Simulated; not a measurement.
Ti on the 1x1 (111) surface of fcc Ni, ferromagnetic, one in a 2x2 cell, started at the site 'hollow Ni-Ni-Ni over Ni at depth 4.0 Å'

Method: PBE (plane waves to 420 eV, PAW).

Slab: 17 atoms, 6.0 Å thick at the start under the adsorbate (thin: gaps and levels are the slab's own); k 7x7x1, smearing 0.1 eV, dipole-corrected; 8 atoms held, the rest relaxed; symmetry of the start imposed; spin-polarised, no spin-orbit, no U, no dispersion correction. At the end it is bonded to 3 Ni; the next Ni are 3.22 Å away. In PBE this state lies 0.09 eV over the lowest of the starts that converged ('hollow Ni-Ni-Ni over Ni at depth 2.0 Å').

```json
{
 "adsorption energy against an atom of hcp Ti": "0.061 eV",
 "work_function_of_the_top_face": "2.56 eV",
 "change_of_the_work_function": "-2.52 eV",
 "change_of_the_step_from_the_bottom_to_the_top_vacuum_level_against_the_clean_slab": "-2.51 eV",
 "height of the binding atom over the mean of the host atoms within 0.3 Å of the top one": "1.586 Å",
 "magnetic_moment_of_the_cell": "7.78 μB",
 "nearest_host_atoms_of_the_binding_atom": "Ni at 2.20 Å, Ni at 2.20 Å, Ni at 2.20 Å",
 "largest_move_of_a_host_atom": "0.21 Å",
 "cost": "about 13 core-minutes (a rough figure)"
}
```

A negative adsorption energy means that the adsorbate is more stable on the surface than in its reference.
